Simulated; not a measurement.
Consider a 24-atom cell of (Hf,Ta)O(O,N) started in the baddeleyite structure, site fractions Hf 0.500, Ta 0.500, O 0.500, N 0.500, short-range order +0.14 among the nearest mixed sites of the first mixed sublattice (0 is random, a negative value favours unlike neighbours), space group P1 at the end. Its start:

```xyz
24
Lattice="4.2164 -0.0002 5.2245 -5.0991 5.1461 0.0022 -5.0962 -5.1433 0.0003" Properties=species:S:1:pos:R:3 pbc="T T T"
Ta    -4.3137     2.3639     3.7553
Hf    -4.3194    -2.7612     3.6998
Hf    -1.6623     2.7883     1.5082
Ta    -1.7370    -2.2859     1.4568
Hf     2.9314    -0.1992     4.1577
Ta    -2.1423    -0.2887     4.1245
Ta    -3.8279     0.2170     1.0723
Hf    -8.9284     0.1853     1.0887
N      1.3646    -1.4178     5.0944
N     -3.5888    -1.2460     5.0724
N     -2.4032     1.2632     0.1846
O     -7.3234     1.3328     0.1528
O     -2.8243     1.2902     2.8775
O     -2.6861    -3.8857     2.6842
O     -3.3066     3.8589     2.5175
N     -3.1151    -1.1842     2.4280
O     -5.0422     1.6965     1.8202
O     -5.0491    -3.4555     1.8064
O     -0.9379     3.4820     3.4088
O     -0.8883    -1.7195     3.4057
O     -5.5177    -0.8653     0.7350
O     -0.4869    -0.9385     0.8163
O     -5.4644     0.9502     4.4434
O     -0.4773     0.8510     4.4133
```

The mixing enthalpy is taken against the end members in the baddeleyite type (which need not be the stable form of every end member), relaxed in the same cell and mesh.

Methods: PBE (plane waves to 420 eV, PAW); PBE with spin-orbit coupling (plane waves to 420 eV, PAW); HSE06 (plane waves to 420 eV, PAW). Geometries and values that name no level are of the first. Values not marked SOC have no spin–orbit coupling; the runs are not spin-polarised; PBE gaps are too small against experiment. Its k-point mesh 4×4×4, Fermi–Dirac width 0.01 eV. HSE06 ran on meshes of its own (3×3×3); its edges and gaps are taken over the mesh and over extra points off it, mostly where PBE has its edges.

| end member | weight | volume per atom (Å³) |
|---|---|---|
| HfO2 | 0.500 | 11.83 |
| TaNO | 0.500 | 10.86 |

### Question
Predict the alloy's volume, bond lengths, mixing enthalpy and gap.

### Answer
| Quantity | Value |
|---|---|
| volume per atom | 11.41 Å³ |
| O–Ta bonds (within 1.22 times the sum of covalent radii) | 2.113 Å on average, from 1.937 to 2.278 (20) |
| Hf–O bonds (within 1.22 times the sum of covalent radii) | 2.158 Å on average, from 2.053 to 2.356 (20) |
| N–Ta bonds (within 1.22 times the sum of covalent radii) | 2.073 Å on average, from 1.976 to 2.251 (8) |
| Hf–N bonds (within 1.22 times the sum of covalent radii) | 2.223 Å on average, from 2.150 to 2.368 (8) |
| mixing enthalpy per site of the first mixed sublattice | 169 meV |
| departure of the mean lattice parameter from Vegard's line | +0.2 % |
| PBE gap over the mesh and listed points off it | 2.80 eV |
| HSE06 gap (3×3×3 mesh) | 4.05 eV |
| PBE+SOC gap over the mesh and listed points off it | 2.79 eV |
